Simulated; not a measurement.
```
CELL_PARAMETERS angstrom
      2.71326     0.00000     0.00000
     -1.35663     2.34975     0.00000
      0.00000     0.00000    17.68688
ATOMIC_POSITIONS crystal
  Rh 0.00000 0.00000 0.99988
  Rh 0.66667 0.33333 0.12533
  Rh 0.33333 0.66667 0.24967
  Rh 0.00000 0.00000 0.37512
  Rh 0.33333 0.66667 0.50013
  Rh 0.66667 0.33333 0.62456
  Rh 0.33333 0.66667 0.75044
  Rh 0.66667 0.33333 0.87487
```

Level of theory: PBE (plane waves to 420 eV, PAW). Scalar-relativistic, without spin–orbit coupling. Its k-point mesh 27×27×6, Fermi–Dirac width 0.1 eV.

Problem. Which polytype is this, and how does it compare with the cubic form?

Solution. Rh 8H (hcchchhc), stacking ACBABCBC, hexagonality 50 %, space group P-3m1 (a stacking that need not occur in nature); +20 meV/atom against 3C, layer spacing over a = 0.8148 (ideal 0.8165).
